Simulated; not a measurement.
Start from AlRu in the CsCl type structure (space group Pm-3m, No. 221; relaxed with 0.1 eV smearing).

```yaml
crystal:
  lattice:
    - [3.00482, 0.00000, 0.00000]
    - [0.00000, 3.00482, 0.00000]
    - [0.00000, 0.00000, 3.00482]
  atoms:
    - { symbol: Al, position: [0.50000, 0.50000, 0.50000] }
    - { symbol: Ru, position: [0.00000, 0.00000, 0.00000] }
```

Cartesian axes are those of the cell as printed.

Computed with PBE (plane waves to 420 eV, PAW, spin-orbit coupling left out).

For the base:

| Item | Value |
|---|---|
| Shortest interatomic distance | 4.918 bohr |

It is then changed as follows: tensile biaxial strain of 2.50 % in the plane normal to [111], as in epitaxy on a mismatched substrate; the out-of-plane cell vector and the atoms relax.

Task: Estimate the effect on the ratio −ε⊥/ε∥.

Result: The ratio −ε⊥/ε∥ comes out as 0.57.

Task: How does this affect the shortest interatomic distance?

Result: The shortest interatomic distance falls by 0.070 bohr, from 4.918 bohr to 4.848 bohr.

Task: Estimate the effect on the energy relative to the base.

Result: The energy rises by 21 meV/atom.

Stability against distortions was not tested. The final runs are not spin-polarised.

The program is a first-principles code.
